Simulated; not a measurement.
Start from Nb in the bcc (W type) structure (space group Im-3m, No. 229; a = 3.3096 Å).

(Cell as relaxed with PBE.)

Levels (PAW): PBE (420 eV, without spin-orbit coupling); r2SCAN (500 eV, no spin-orbit coupling).

Each level relaxes its own structure.

```csv
base,PBE,r2SCAN
volume per atom,18.13 Å³,18.01 Å³
lattice parameter a,3.310 Å,3.303 Å
band gap,zero,zero
```

Now apply this change: Y replaces 50.0 % of the Nb, ordered in a cell of 2 atoms (starting symmetry Cmmm) and fully relaxed.

```csv
quantity,PBE,r2SCAN
shortest interatomic distance,3.045 Å,[?]
mixing energy (to 0.01 eV only: unlike meshes or grids) (against an end that may be hypothetical),+0.37 eV/atom,[?]
band gap,zero,[?]
```

### Question
Predict the r2SCAN column.

### Answer

- shortest interatomic distance, r2SCAN: 3.023 Å
- mixing energy (to 0.01 eV only: unlike meshes or grids) (against an end that may be hypothetical), r2SCAN: +0.39 eV/atom
- band gap, r2SCAN: zero

PBE's shortest interatomic distance lies 0.0215 Å above r2SCAN's (0.7 %); PBE's mixing energy lies 0.02 eV/atom below r2SCAN's; the two agree on the band gap. Neither level is exact; r2SCAN is the comparison here, not a measurement.

These are small ordered cells, not random alloys; other orderings at the same x differ. Stability against distortions was not tested. All final runs are without spin polarisation. Y has a high density of states at the Fermi level and may be magnetic at this level.
